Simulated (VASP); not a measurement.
# SiC: transverse stress against strain

SiC (zinc blende, F-43m, 10.360 Å³/atom and stress up to 0.27 GPa in the relaxed cell, cube axes along x, y and z) under an equal strain ε along x and y, with z held. PBEsol in VASP (plane waves, PAW), 600 eV, 12×12×12 Γ-centred mesh, Gaussian smearing 0.05 eV; ions are relaxed, or left where forces stay under 0.02 eV/Å, within the symmetry of each cell. Stress is positive for a compressed cell.

Here s stands for strain and y for stress zz.

| strain (%) | stress zz (GPa) |
|---|---|
| -3.00 | ? |
| -1.50 | 4.14 |
| -1.00 | 2.60 |
| -0.50 | 1.13 |
| 0.00 | -0.27 |
| 0.50 | -1.59 |
| 1.00 | -2.86 |
| 1.50 | -4.05 |

**Question.** Fit y against s with a straight line, and predict the withheld value at s = -3.00.

**Answer.** Means: s 0, y -0.129. About the means, the sum of products is -19.105 and the sum of squares of s is 7.0000; the slope is their ratio. Least squares gives y = -0.129 - 2.7293·s. Residuals (row less fit): 0.175, 0.000, -0.106, -0.141, -0.096, -0.002, 0.173; standard error 0.142 (degrees of freedom: 5). The slope gives the elastic constant 2C12 = 273 ± 5 GPa (± standard error of the fit, which holds the terms cut off). At the withheld row, y = -0.129 - 2.7293 × (-3.0) = 8.059 GPa. The calculation gives 9.24 GPa, 1.181 GPa above the prediction (8.9 % of the range of y in the table). The row lies outside the fitted rows, so this is an extrapolation. From the scatter of the fitted rows alone, a prediction at this place has a standard error of 0.221 GPa, so the miss is 5.3 times that.

A polynomial of degree 2 through the 12 other runs of the series gives 9.18 there, so most of the miss is curvature that the fit leaves out. Rows are the converged runs of the series near zero and its far end, less any whose ions stayed unrelaxed beside relaxed ones; series whose fitted rows scatter by over a few per cent of the range, as at a crossing or softening among them, aren't shown in this form. Most that stay on the fit to the last digits aren't either.
